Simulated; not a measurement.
Take Re in the hcp (Mg type) structure (space group P6_3/mmc, No. 194; a = 2.751 Å, c = 4.442 Å) as the base.

The other end (x = 1) is Ta in the hcp (Mg type) structure (space group P6_3/mmc, No. 194; a model cell, its experimental status unchecked): 18.11 Å³/atom, gap zero; this end may not be an ambient phase.

Calculations: PBEsol (plane waves to 420 eV, PAW, no SOC), earlier PAW set.

Base values:

```
Property                     Result
---------------  ------------------
Space group      P6_3/mmc (No. 194)
Volume per atom            14.55 Å³
```

Modification: a fraction x = 0.75 of the Re sites is given to Ta, ordered in a cell of 8 atoms (starting symmetry P2/m) and fully relaxed.

Tabulated Pauling electronegativity and covalent radius: Re 1.90, 1.51 Å; Ta 1.50, 1.70 Å.

Starting cell:

```
CELL_PARAMETERS angstrom
     -2.90956     0.00000     0.00000
      0.00000    -5.03951     4.69767
      0.00000     5.03951     4.69767
ATOMIC_POSITIONS crystal
  Ta 0.00000 0.20833 0.54167
  Ta 0.50000 0.95833 0.79167
  Ta 0.00000 0.70833 0.04167
  Re 0.50000 0.45833 0.29167
  Re 0.50000 0.04167 0.20833
  Ta 0.00000 0.79167 0.45833
  Ta 0.50000 0.54167 0.70833
  Ta 0.00000 0.29167 0.95833
```

Question: What does the calculation give for the space group after the change?

Answer: The space group goes from P6_3/mmc (No. 194) to P4/mmm (No. 123). The hcp lattice is lost on relaxation: the atoms end on an ordered, slightly tetragonal bcc-type lattice.

Question: What happens to the volume per atom?

Answer: The volume per atom goes up by 2.175 Å³ to 16.73 Å³. This includes the change from hcp to the bcc-type lattice as well as the change of element.

Each cell is one ordered arrangement of few atoms, which overstates ordering effects compared with a random alloy. No phonon test of stability was made. The final runs are not spin-polarised. Hcp is not the structure that Ta has at room temperature and ambient pressure; that is bcc.

The program is an electronic-structure code.
